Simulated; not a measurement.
Consider this model of amorphous Si36O74 on silicon (001). The first 64 atoms are the crystal; the cell repeats, so the film has two interfaces. The lateral cell is the crystal's; the film's thickness and make-up were set by hand, and it can trade atoms with the crystal's faces.

The film was packed at random, melted and quenched on the CHGNet potential while the crystal's atoms were held, annealed with the faces free, and all was then relaxed with DFT. O atoms were pushed apart under 1.9 Å during the dynamics, to hinder bonds among them. The hot cell started wider than the set density and was brought back towards it in steps. It is the lowest in DFT energy of 4 quenches. It is a model cell: composition and starting density were chosen by hand. No dispersion term was used.

The numbers are results of r2SCAN, scalar-relativistic without spin-orbit coupling (plane waves to 500 eV, PAW), not measurements. Sampling: the zone centre alone; Fermi-Dirac width 0.01 eV; collinear spin, started from moments on atoms (the moments died out). The geometry is that of PBE, not relaxed again with r2SCAN, so some force components here are as large as 0.40 eV/Å. The crystal spans z = 0.1 to 10.2 Å (c = 24.8 Å).

The quench (nominally 610 K/ps over its main leg) was far faster than any real one, so the model tends to hold more defects than a real film. A cell of this size samples the disorder only roughly.

log10 of the states by slice (weights in the atoms' Voronoi cells, binned by the atoms' height, so slices without atoms are blank; states per eV and 1 Å slice, plus 0.01; Gaussian width 0.15 eV), x = z in Å, y = E - EF in eV:

```
|8885885887765647654645555|
|8885885887665537554635555|
|7885885887665424345756555|
|7875784887665423245767654|
|7774774777654311123535544|
|6774774776553310001202434|
|6774774765442200000101333|
|4552652442110000000000112|
|1110110100000000000121000|
|2220210222100000142475310|
|5552552555430001242576333|
|5552553676652214541343123|
|6753663676643426761433133|
|7874664677643315651433244|
|6774774788654426763665345|
|7886996887554416754765455|
|8986996887655315554765555|
|8885885887765425554766555|
|7885885887666526654657565|
|7885885888776526653546565|
|7886885887775424431325566|
|8885885888775522131426666|
|8885885888775532263648676|
|8885885887776665586768777|
|8885985878787877697879887|
|7886995888888988798879988|
|7885885888898988798879988|
|7774774778898998898879998|
|8774774778898998898879998|
```
Scale: ten equal steps from -1.998 (start of '0') to 1.087 (end of '9'), in the order '0123456789'; x runs from 0.497 to 24.3, y from -5.00 (bottom) to 2.00 (top).

The film has filled gap states; no band offsets are read from this model.
